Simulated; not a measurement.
Candidates (primitive cells; geometry: relaxed with this functional, without spin-orbit coupling):
A. La3InN (Pm-3m), a = 5.0641 Å, b = 5.0641 Å, c = 5.0641 Å, α = 90.00°, β = 90.00°, γ = 90.00°
B. PdHg (P4/mmm), a = b = 3.013 Å, c = 3.735 Å, α = β = γ = 90.00°
C. Sc3InN (Pm-3m), a = b = c = 4.4154 Å, α = β = γ = 90.00°
D. AuIn₂ (Fm-3m), a = 4.6272 Å, b = 4.6272 Å, c = 4.6272 Å, α = 60.00°, β = 60.00°, γ = 60.00°
E. LaAs (Fm-3m), a = b = c = 4.321 Å, α = β = γ = 60.00°

Question: Rank these by resistivity at 300 K (lowest first), as PBEsol, DFPT electron-phonon coupling, linearised Boltzmann equation gives it.

Answer: B (4.1 μΩ·cm), D (7.9 μΩ·cm), C (19.5 μΩ·cm), A (33 μΩ·cm), E (68 μΩ·cm)

Metals; harmonic phonons alone scatter; means over directions. Halving the electron mesh moves these values by up to 9 %; q meshes are mostly untested. Some of the runs warned that the eigensolver left states short of its tolerance. Spin-orbit coupling is left out.

Formula and space group known from diffraction (Crystallography Open Database), not checked to be the room-temperature form: AuIn2 (Fm-3m), La3InN (Pm-3m), LaAs (Fm-3m), PdHg (P4/mmm), Sc3InN (Pm-3m). AuIn2 and PdHg hold the heaviest atoms, but the missing spin-orbit coupling can also matter for LaAs, a semimetal with small Fermi pockets; its effect on these resistivities was not tested.
